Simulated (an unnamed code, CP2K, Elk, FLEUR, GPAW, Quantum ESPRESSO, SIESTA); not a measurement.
# One structure in several programs: Bi₂Pd (I4/mmm, 3 atoms in the cell)

Self-consistent single point, at a second geometry (lattice scaled by 0.98). First geometry:

```
Bi2Pd
1.0
   -1.69334     1.69334     6.62347
    1.69334    -1.69334     6.62347
    1.69334     1.69334    -6.62347
Bi Pd
2 1
Direct
  0.63232   0.63232   0.00000
  0.36768   0.36768   0.00000
  0.00000   0.00000   0.00000
```

Shared settings, as the unnamed code writes them: kpoints.mp_grid.grid = 9 9 9; scf.occupations.method = fermi_dirac; scf.occupations.width = 0.1 eV. Potentials and cutoffs stand in the table.

| code | model | ΔF from the first geometry (meV/atom) | pressure (GPa) | largest force (eV/Å) | cutoff |
|---|---|---|---|---|---|
| Elk | PBEsol, all-electron FP-LAPW, Elk's shipped species files, LAPW+lo basis | -2.4 | – | – | rgkmax 8 |
| GPAW | PBEsol, GPAW PAW datasets PBEsol (made by gpaw-setup) | 2.0 | 3.07 | 0.467 | 550 eV |
| Quantum ESPRESSO | PBEsol, PSlibrary PAW (PBE) pseudopotentials | 5.0 | 2.94 | 0.498 | 50 Ry |
| SIESTA | GGA PBEsol, numerical atomic orbitals DZP, PseudoDojo PBEsol standard norm-conserving potentials (rewritten from UPF to PSML) | 3.4 | 3.47 | 0.708 | grid 350 Ry |
| unnamed code | PBEsol, PAW files made with PBE | 1.8 | 3.05 | 0.459 | 420 eV |
| CP2K | PBEsol, GPW, DZVP-MOLOPT-SR-GTH basis, GTH-PBE potentials (GTH_POTENTIALS) | 36.6 | 7.18 | 0.762 | grid 500 Ry |
| FLEUR | PBEsol, all-electron FLAPW (FLEUR), scalar-relativistic valence | 4.8 | – | 0.491 | Kmax 3.9 1/bohr |

For Quantum ESPRESSO (by 0.5 GPa) the energy change implies a higher mean pressure, against the two pressures, than for the other programs: a sign of finite-basis (Pulay) stress.

A dash marks a value that a program does not give, or that is left out as unsure.

On the unnamed code's run: spin-orbit coupling is off. Spin polarisation is off.

The spread over the programs that give each value: ΔF from the first geometry within 39.0 meV/atom; pressure within 4.24 GPa; largest force within 0.303 eV/Å.

SIESTA and CP2K use small atom-centred bases, whose incompleteness enters pressures, forces and empty levels differently from a plane-wave cutoff. Elk and FLEUR treat all electrons, but the usual bases taken here (sphere radii, linearisation, local orbitals, empty states) were not tested for convergence, so the values are no reference for the others. The unnamed code's pressure is given at a fixed set of plane waves, as the other plane-wave codes print theirs. In the pressure, CP2K (by 4.13) lies more than 1 GPa from the median of the plane-wave programs. In the force vectors, SIESTA (by 0.241) and CP2K (by 0.295) lie more than 0.08 eV/Å from the median of the plane-wave programs.

The starting cell comes from a database of computed structures (which also holds hypothetical and non-ambient phases and stackings), without a prior relaxation at this level. For this run, on top of that: lattice scaled by 0.98.

Keys are those of the unnamed code.
